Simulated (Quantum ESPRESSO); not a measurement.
A self-consistent single point of InCuS2 (I-42d, 8 atoms in the cell) with Quantum ESPRESSO.

Method: PBE, PSlibrary PAW (PBE) pseudopotentials (plane waves; Quantum ESPRESSO).

The change in words: lattice scaled by 0.98. Reference geometry:
```xyz
8
Lattice="-2.8118 2.8118 5.6671 2.8118 -2.8118 5.6671 2.8118 2.8118 -5.6671" Properties=species:S:1:pos:R:3 pbc="T T T"
In     0.0000     0.0000     5.6671
In     2.8118     0.0000     2.8336
Cu     0.0000     2.8118     2.8336
Cu     0.0000     0.0000     0.0000
S      1.5679     1.4059     7.0839
S      4.2177     1.2439    -1.4168
S      1.2439     1.4059     1.4168
S     -1.4059     1.5679     4.2503
```

Reference input (self-consistent single point, DFT, PBE, plane waves, PSlibrary PAW (PBE) pseudopotentials): ecutwfc = 50 Ry; ecutrho = 300 Ry; occupations = smearing; smearing = gauss; degauss = 0.0099958 Ry; K_POINTS = automatic 4 4 4 0 0 0; conv_thr = 1e-10 Ry; mixing_beta = 0.7. This run's input differs from it in these lines:

```diff
@@ -28,5 +28,5 @@
 CELL_PARAMETERS {angstrom}
-  -2.811816000     2.811816000     5.667115000
-   2.811816000    -2.811816000     5.667115000
-   2.811816000     2.811816000    -5.667115000
+  -2.755580000     2.755580000     5.553773000
+   2.755580000    -2.755580000     5.553773000
+   2.755580000     2.755580000    -5.553773000
 ATOMIC_POSITIONS {crystal}
```

The program printed (abridged):

```
     Self-consistent Calculation

     iteration #  1     ecut=    50.00 Ry     beta= 0.70

---- Real-time Memory Report at c_bands before calling an iterative solver
           382 MiB given to the printing process from OS
           153 MiB allocation reported by mallinfo(arena+hblkhd)
------------------

     Threshold (ethr) on eigenvalues was too large:
     Diagonalizing with lowered threshold

---- Real-time Memory Report at c_bands before calling an iterative solver
           464 MiB given to the printing process from OS
           177 MiB allocation reported by mallinfo(arena+hblkhd)
------------------

   [... lines left out ...]

---- Real-time Memory Report at c_bands before calling an iterative solver
           500 MiB given to the printing process from OS
           214 MiB allocation reported by mallinfo(arena+hblkhd)
------------------

     total energy              =   -1513.17517724 Ry
     estimated scf accuracy    <          8.2E-10 Ry

     iteration # 13     ecut=    50.00 Ry     beta= 0.70

---- Real-time Memory Report at c_bands before calling an iterative solver
           500 MiB given to the printing process from OS
           214 MiB allocation reported by mallinfo(arena+hblkhd)
------------------
     End of self-consistent calculation

     the Fermi energy is     7.7083 ev

!    total energy              =   -1513.17517725 Ry
     estimated scf accuracy    <          3.3E-11 Ry
     smearing contrib. (-TS)   =      -0.00028467 Ry
     internal energy E=F+TS    =   -1513.17489257 Ry

      -> PAW hartree energy AE =     438.08382890 Ry
      -> PAW hartree energy PS =    -435.61821842 Ry
      -> PAW xc energy AE      =   -1109.16772212 Ry
      -> PAW xc energy PS      =     197.24478526 Ry
      -> total E_H with PAW    =     173.48575255 Ry
      -> total E_XC with PAW   =   -1114.33424989 Ry

     convergence has been achieved in  13 iterations

     Forces acting on atoms (cartesian axes, Ry/au):

     atom    1 type  1   force =    -0.00000000    0.00000000    0.00000000
   [... lines left out ...]

     Total force =     0.012833     Total SCF correction =     0.000008

          total   stress  (Ry/bohr**3)                   (kbar)     P=       20.25
   0.00013916   0.00000000  -0.00000000           20.47        0.00       -0.00
   0.00000000   0.00013916  -0.00000000            0.00       20.47       -0.00
   0.00000000   0.00000000   0.00013469            0.00        0.00       19.81

   JOB DONE.
```

The run converged in 13 iterations. Against the reference run the free energy goes up by 5.0 meV/atom, the pressure goes from -2.09 to 2.03 GPa and the largest force goes from 0.036 to 0.165 eV/Å.

The starting cell comes from a database of computed structures (which also holds hypothetical and non-ambient phases and stackings), without a prior relaxation at this level. Its lattice was rescaled by a random factor within 2.5 % of one. For this run, on top of that: lattice scaled by 0.98. Spin polarisation is off. The run gives no clean gap (levels at the Fermi energy touch, overlap or are partly filled at this smearing), which alone does not show that the compound is a metal.

Cost on one core of a shared machine: roughly 4 min.
